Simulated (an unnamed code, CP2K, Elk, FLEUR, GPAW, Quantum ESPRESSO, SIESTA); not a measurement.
## BaSn (Cmcm, 4 atoms in the cell) computed with different codes at matched settings

Self-consistent single point, at a second geometry (lattice scaled by 0.98). First geometry:

```
CELL_PARAMETERS angstrom
      2.68307    -6.36291     0.00000
      2.68307     6.36291     0.00000
      0.00000     0.00000     4.71514
ATOMIC_POSITIONS crystal
  Ba 0.13558 0.86442 0.25000
  Ba 0.86442 0.13558 0.75000
  Sn 0.42794 0.57206 0.25000
  Sn 0.57206 0.42794 0.75000
```

Shared settings, as the unnamed code writes them: kpoints.mp_grid.grid = 5 5 5; scf.occupations.method = fermi_dirac; scf.occupations.width = 0.05 eV. Potentials and cutoffs stand in the table.

| code | model | ΔF from the first geometry (meV/atom) | pressure (GPa) | largest force (eV/Å) | cutoff |
|---|---|---|---|---|---|
| CP2K | PBEsol, GPW, DZVP-MOLOPT-SR-GTH basis, GTH-PBE potentials (GTH_POTENTIALS) | 16.0 | 2.17 | 0.334 | grid 500 Ry |
| GPAW | PBEsol, GPAW PAW datasets PBEsol (made by gpaw-setup) | -7.8 | 0.38 | 0.077 | 550 eV |
| Elk | PBEsol, all-electron FP-LAPW, Elk's shipped species files, APW+lo basis with extra local orbitals | -7.9 | – | – | rgkmax 8 |
| FLEUR | PBEsol, all-electron FLAPW (FLEUR), scalar-relativistic valence | -9.0 | – | – | Kmax 3.8 1/bohr |
| SIESTA | GGA PBEsol, numerical atomic orbitals TZP, PseudoDojo PBEsol standard norm-conserving potentials (rewritten from UPF to PSML) | 32.8 | 3.62 | 0.550 | grid 400 Ry |
| Quantum ESPRESSO | PBEsol, GBRV 1.5 ultrasoft (PBESOL) pseudopotentials | -8.6 | 0.32 | 0.090 | 40 Ry |
| unnamed code | PBEsol, PAW files made with PBE | -9.6 | 0.30 | 0.094 | default |

Size of the force on each atom (eV/Å): Sizes of forces hide their directions.

| code | Ba1 | Ba2 | Sn3 | Sn4 |
|---|---|---|---|---|
| CP2K | 0.125 | 0.125 | 0.334 | 0.334 |
| GPAW | 0.046 | 0.046 | 0.077 | 0.077 |
| SIESTA | 0.154 | 0.154 | 0.550 | 0.550 |
| Quantum ESPRESSO | 0.031 | 0.031 | 0.090 | 0.090 |
| unnamed code | 0.021 | 0.021 | 0.094 | 0.094 |

A dash marks a value that a program does not give, or that is left out as unsure.

The spread over the programs that give each value: ΔF from the first geometry within 42.4 meV/atom; pressure within 3.32 GPa; largest force within 0.473 eV/Å.

CP2K and SIESTA use small atom-centred bases, whose incompleteness enters pressures, forces and empty levels differently from a plane-wave cutoff. Elk and FLEUR treat all electrons, but the usual bases taken here (sphere radii, linearisation, local orbitals, empty states) were not tested for convergence, so the values are no reference for the others. The unnamed code's pressure is given at a fixed set of plane waves, as the other plane-wave codes print theirs. In the pressure, CP2K (by 1.85) and SIESTA (by 3.31) lie more than 1 GPa from the median of the plane-wave programs. In the largest force, CP2K (0.334 eV/Å) and SIESTA (0.550 eV/Å) lie far above the plane-wave programs (0.077 to 0.094 eV/Å).

The starting cell comes from a database of computed structures (which also holds hypothetical and non-ambient phases and stackings), without a prior relaxation at this level. For this run, on top of that: lattice scaled by 0.98.

Keys are those of the unnamed code.
